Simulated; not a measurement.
Start of a relaxation of tetragonal KNbO3 (0 0 1) on silicon (0 0 1) (film strained to the substrate, started from cuts of the bulks and a machine-learned relaxation; slabs Si12 and K3Nb3O9, which can lie off the formulas), prepared with a machine-learned potential:

```
CELL_PARAMETERS angstrom
      3.86787     0.00000     0.06652
      0.00000     3.86787     0.04518
      1.82318     1.01009    30.12508
ATOMIC_POSITIONS crystal
  Si 0.90693 0.00255 0.08090
  Si 0.42642 0.96982 0.03709
  Si 0.37016 0.47444 0.17146
  Si 0.89190 0.48865 0.12585
  Si 0.82884 0.94322 0.26242
  Si 0.35297 0.95907 0.21685
  Si 0.27824 0.40859 0.35341
  Si 0.80523 0.42683 0.30791
  Si 0.71841 0.87417 0.44430
  Si 0.24874 0.89172 0.39873
  Si 0.14435 0.31269 0.53542
  Si 0.67766 0.35505 0.49004
  K  0.59854 0.78939 0.59463
  Nb 0.05118 0.26578 0.66043
  O  0.04108 0.76090 0.67071
  O  0.54360 0.25975 0.67067
  O  0.10149 0.28916 0.59335
  K  0.50184 0.73850 0.73595
  Nb 0.96188 0.21582 0.80558
  O  0.95125 0.71127 0.81870
  O  0.45267 0.21155 0.81879
  O  0.99700 0.23586 0.74377
  K  0.42452 0.69045 0.88555
  Nb 0.90709 0.16586 0.95859
  O  0.93155 0.66376 0.96744
  O  0.39755 0.16947 0.98518
  O  0.91194 0.18720 0.89718
```

Level of theory: PBE (plane waves to 420 eV, PAW). No spin–orbit coupling; the runs are not spin-polarised. Its k-point mesh 6×6×1, Fermi–Dirac width 0.05 eV.

Held fixed: cell quantities a, b, gamma; free forces relaxed under 0.04 eV/Å.

What does it relax into, and how much energy is released?

The energy falls by 0.915 eV, and the end has space group P1.

```
CELL_PARAMETERS angstrom
      3.86823     0.00036     0.04098
     -0.00025     3.86762     0.06337
      1.62785     1.15390    29.92829
ATOMIC_POSITIONS crystal
  Si 0.86821 0.09594 0.08122
  Si 0.38650 0.88838 0.04493
  Si 0.32209 0.54130 0.17348
  Si 0.84502 0.57403 0.12778
  Si 0.77638 0.00447 0.26484
  Si 0.29928 0.02220 0.21918
  Si 0.23069 0.46433 0.35623
  Si 0.75359 0.48506 0.31054
  Si 0.68494 0.93311 0.44777
  Si 0.20790 0.94461 0.40194
  Si 0.14198 0.22261 0.53420
  Si 0.66204 0.41380 0.49407
  K  0.61256 0.76090 0.59244
  Nb 0.07955 0.24466 0.65845
  O  0.07833 0.74599 0.66075
  O  0.57532 0.24310 0.66678
  O  0.11296 0.28197 0.59165
  K  0.54356 0.71716 0.73039
  Nb 0.00920 0.18851 0.79899
  O  0.00283 0.68299 0.81178
  O  0.50206 0.18244 0.81322
  O  0.03999 0.21554 0.73755
  K  0.46831 0.65385 0.88074
  Nb 0.92631 0.11662 0.96512
  O  0.92224 0.61080 0.97369
  O  0.41485 0.08477 0.98828
  O  0.95634 0.14238 0.90483
```
